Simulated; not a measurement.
The parent structure is SiC (space group P6_3mc, No. 186; a = 3.094 Å, c = 10.129 Å). Axes: x lies along a and z along c of the hexagonal cell.

Computed with PBE/PAW, no spin-orbit coupling.

Now apply this change: tensor shear ε_xz = +0.40 % (engineering shear γ = 0.0080), atoms relaxed at fixed cell.

### Question
Estimate the effect on the valley order, energy relative to the base and stress.

### Answer
The valley order (the lowest conduction-band minima on the path, energy above the VBM, named in the base's zone) comes out as M (1/2, 1/2, 0) 2.21 eV; M (0, 1/2, 0) 2.21 eV; L (1/2, 1/2, 1/2) 2.61 eV; the energy grows by 0.3 meV/atom; the stress (xx, yy, zz, yz, xz, xy; compression positive) is (-0.01, 0.00, 0.01, 0.00, -1.26, 0.00) GPa.

The levels and masses belong to the bands next to the band gap. The cells carry an imposed strain or load. No phonon test of stability was made.
